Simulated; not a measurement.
SrTe, response to strain

The reference is SrTe in the rock salt structure (space group Fm-3m, No. 225; a = 6.719 Å). Axes: x, y, z lie along the cube axes.

Strains are applied to the cell and any free atomic positions relax.

Computed with Kohn–Sham DFT with the PBE functional, run with PAW and 420 eV plane waves, no spin-orbit coupling.

Notes on the quantities. energy relative to the base: free energy F.

| uniaxial strain ε_zz (%) | energy relative to the base (meV/atom) |
|---|---|
| 0 | 0.0 |
| 0.5 | 0.2 |
| 1 | 0.9 |
| 1.5 | 1.9 |
| 2 | 3.3 |
| 2.5 | ? |
| 3 | 7.1 |

Question: Fit ΔE = Aε² + Bε³ (ε in %) to the rows shown and predict the withheld row.

Answer: Least squares on the printed values gives A = 0.905 and B = -0.039 meV/atom (largest residual 0.0 meV/atom); this predicts 5.0 meV/atom, and the run gives 5.0 meV/atom, in agreement.

Whether these cells are dynamically stable was not tested.
